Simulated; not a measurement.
# Au under a change: uniaxial strain ε_zz = −2.00 %

Take Au in the fcc (Cu type) structure (space group Fm-3m, No. 225; a = 4.158 Å; relaxed with 0.1 eV smearing) as the base. Axes: x, y, z lie along the cube axes.

Modification: uniaxial strain ε_zz = −2.00 %, all other strain components held at zero, atoms relaxed at fixed cell.

Method: DFT with PBE, PAW potentials and a 420 eV plane-wave cutoff, without spin-orbit coupling. k-mesh 27×27×27 (Γ-centred); smearing 0.1 eV (Fermi–Dirac).

The volume per atom falls by 0.36 Å³ (17.97 Å³ → 17.61 Å³) and the space group changes from Fm-3m (No. 225) to I4/mmm (No. 139). The shortest interatomic distance drops by 0.029 Å to 2.911 Å and the energy increases by 3.5 meV/atom. The pressure (mean of the normal stresses, compression positive) goes from zero to 3.0 GPa and the band gap remains zero. The stress (xx, yy, zz, yz, xz, xy; compression positive) comes out as (2.9, 2.9, 3.2, 0.0, 0.0, 0.0) GPa.

Stability against distortions was not tested.
